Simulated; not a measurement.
Starting structure for a Zn vacancy (surface) in a 2x2 cell of the 1x1 (10-10) surface of wurtzite ZnO (cut with top plane O + Zn).

Host crystal: wurtzite ZnO, with a band gap (PBE, scalar-relativistic without spin-orbit coupling).

```yaml
crystal:
  lattice:
    - [6.55898, 0.00000, 0.00000]
    - [0.00000, 10.58758, 0.00000]
    - [0.00000, 0.00000, 28.50000]
  atoms:
    - { symbol: O, position: [0.25000, 0.18872, 0.33452] }
    - { symbol: O, position: [0.25000, 0.68872, 0.33452] }
    - { symbol: O, position: [0.75000, 0.18872, 0.33452] }
    - { symbol: O, position: [0.75000, 0.68872, 0.33452] }
    - { symbol: Zn, position: [0.25000, 0.51563, 0.34633] }
    - { symbol: Zn, position: [0.25000, 0.01563, 0.34633] }
    - { symbol: Zn, position: [0.75000, 0.51563, 0.34633] }
    - { symbol: Zn, position: [0.75000, 0.01563, 0.34633] }
    - { symbol: O, position: [0.00000, 0.43608, 0.36753] }
    - { symbol: O, position: [0.00000, 0.93608, 0.36753] }
    - { symbol: O, position: [0.50000, 0.43608, 0.36753] }
    - { symbol: O, position: [0.50000, 0.93608, 0.36753] }
    - { symbol: Zn, position: [0.00000, 0.24739, 0.36289] }
    - { symbol: Zn, position: [0.00000, 0.74739, 0.36289] }
    - { symbol: Zn, position: [0.50000, 0.24739, 0.36289] }
    - { symbol: Zn, position: [0.50000, 0.74739, 0.36289] }
    - { symbol: O, position: [0.00000, 0.18588, 0.43285] }
    - { symbol: O, position: [0.00000, 0.68588, 0.43285] }
    - { symbol: O, position: [0.50000, 0.18588, 0.43285] }
    - { symbol: O, position: [0.50000, 0.68588, 0.43285] }
    - { symbol: Zn, position: [0.00000, 0.49800, 0.43628] }
    - { symbol: Zn, position: [0.00000, 0.99800, 0.43628] }
    - { symbol: Zn, position: [0.50000, 0.49800, 0.43628] }
    - { symbol: Zn, position: [0.50000, 0.99800, 0.43628] }
    - { symbol: O, position: [0.25000, 0.43507, 0.46746] }
    - { symbol: O, position: [0.25000, 0.93507, 0.46746] }
    - { symbol: O, position: [0.75000, 0.43507, 0.46746] }
    - { symbol: O, position: [0.75000, 0.93507, 0.46746] }
    - { symbol: Zn, position: [0.25000, 0.24524, 0.46515] }
    - { symbol: Zn, position: [0.25000, 0.74524, 0.46515] }
    - { symbol: Zn, position: [0.75000, 0.24524, 0.46515] }
    - { symbol: Zn, position: [0.75000, 0.74524, 0.46515] }
    - { symbol: O, position: [0.25000, 0.18507, 0.53254] }
    - { symbol: O, position: [0.25000, 0.68507, 0.53254] }
    - { symbol: O, position: [0.75000, 0.18507, 0.53254] }
    - { symbol: O, position: [0.75000, 0.68507, 0.53254] }
    - { symbol: Zn, position: [0.25000, 0.49524, 0.53485] }
    - { symbol: Zn, position: [0.25000, 0.99524, 0.53485] }
    - { symbol: Zn, position: [0.75000, 0.49524, 0.53485] }
    - { symbol: Zn, position: [0.75000, 0.99524, 0.53485] }
    - { symbol: O, position: [0.00000, 0.43588, 0.56715] }
    - { symbol: O, position: [0.00000, 0.93588, 0.56715] }
    - { symbol: O, position: [0.50000, 0.43588, 0.56715] }
    - { symbol: O, position: [0.50000, 0.93588, 0.56715] }
    - { symbol: Zn, position: [0.00000, 0.24800, 0.56372] }
    - { symbol: Zn, position: [0.00000, 0.74800, 0.56372] }
    - { symbol: Zn, position: [0.50000, 0.24800, 0.56372] }
    - { symbol: Zn, position: [0.50000, 0.74800, 0.56372] }
    - { symbol: O, position: [0.00000, 0.18608, 0.63247] }
    - { symbol: O, position: [0.00000, 0.68608, 0.63247] }
    - { symbol: O, position: [0.50000, 0.18608, 0.63247] }
    - { symbol: O, position: [0.50000, 0.68608, 0.63247] }
    - { symbol: Zn, position: [0.00000, 0.49739, 0.63711] }
    - { symbol: Zn, position: [0.00000, 0.99739, 0.63711] }
    - { symbol: Zn, position: [0.50000, 0.49739, 0.63711] }
    - { symbol: Zn, position: [0.50000, 0.99739, 0.63711] }
    - { symbol: O, position: [0.25000, 0.43872, 0.66548] }
    - { symbol: O, position: [0.25000, 0.93872, 0.66548] }
    - { symbol: O, position: [0.75000, 0.43872, 0.66548] }
    - { symbol: O, position: [0.75000, 0.93872, 0.66548] }
    - { symbol: Zn, position: [0.25000, 0.76563, 0.65367] }
    - { symbol: Zn, position: [0.75000, 0.26563, 0.65367] }
    - { symbol: Zn, position: [0.75000, 0.76563, 0.65367] }
```

These are PBE (plane waves to 420 eV, PAW) values and carry that method's errors.

Slab: 63 atoms, 9.4 Å thick at the start (thin: gaps and levels are the slab's own); k 3x2x1, smearing 0.01 eV, dipole-corrected; 12 atoms held, the rest relaxed; held to the start's symmetry, so lower structures may exist; spin-polarised from one start with parallel moments (other orders not tried), no spin-orbit, no U. Held atoms (counted from 1): 1, 2, 3, 4, 5, 6, 7, 8, 13, 14, 15, 16.

Which atoms move most when this structure relaxes, how far, and what energy is gained?

the energy falls by 0.82 eV. The run ends with a moment of 1.1 μB a cell, a value that depends on the mesh. Moves over a fifth of the largest (Å, atoms counted from 1):

| atom | Δx | Δy | Δz |
|---|---|---|---|
| O57 | 0.00 | 1.01 | 0.07 |
| Zn61 | 0.00 | -0.50 | 0.04 |
| O58 | 0.00 | -0.42 | -0.16 |
| O50 | -0.13 | -0.02 | -0.16 |
| O52 | 0.13 | -0.02 | -0.16 |
| Zn62 | 0.00 | -0.21 | 0.00 |

Path of the relaxation:

| step | E − E_final (eV) |
|---|---|
| 1 | 0.823 |
| 3 | 0.532 |
| 4 | 0.393 |
| 6 | 0.355 |
| 8 | 0.266 |
| 10 | 0.050 |
| 11 | 0.014 |
| 14 | 0.000 |
